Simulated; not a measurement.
**Si: element substitutions**

The parent structure is Si (space group Ia-3, No. 206; a = 6.659 Å).

Each row replaces one element on all its sites; cell and atoms are relaxed.

Calculations: PBE, scalar-relativistic without spin-orbit coupling.

Candidates:
(a) Si → Cu
(b) Si → Pt
(c) Si → Pb

For the base:

```
Item                   Value
-------------------  -------
Lattice parameter a  6.659 Å
```

Problem. Order them by lattice parameter a, highest first.

Solution. (c) Si → Pb (8.572 Å), (b) Si → Pt (6.932 Å), (a) Si → Cu (6.353 Å)

A substituted structure can be a hypothetical phase: it was relaxed in the symmetry of its start and not tested for stability. Run without spin polarisation: Cu and Pt.
